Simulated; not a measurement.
System: KMgH3 (Pm-3m, No. 221, 5 atoms in the cell; start COD 1539294). Method: G0W0@PBEsol (hard PAW, contour deformation, complete-basis limit).

Settings: largest k mesh 6×6×6 (not extrapolated in the mesh).

Cell (measured lattice):

```
CELL_PARAMETERS angstrom
      4.02500     0.00000     0.00000
      0.00000     4.02500     0.00000
      0.00000     0.00000     4.02500
ATOMIC_POSITIONS crystal
  H  0.00000 0.50000 0.50000
  H  0.50000 0.00000 0.50000
  H  0.50000 0.50000 0.00000
  Mg 0.50000 0.50000 0.50000
  K  0.00000 0.00000 0.00000
```

Problem. Predict the band gap.

Solution. 
- band gap: 4.55 eV (indirect)

Note: the file's cell can be that of a phase stable at another temperature; cell and atoms aren't relaxed at this level; the gap holds a correction of +0.23 eV to the complete basis.

Static lattice: no zero-point or thermal effects.

The program is a code for electronic structure.
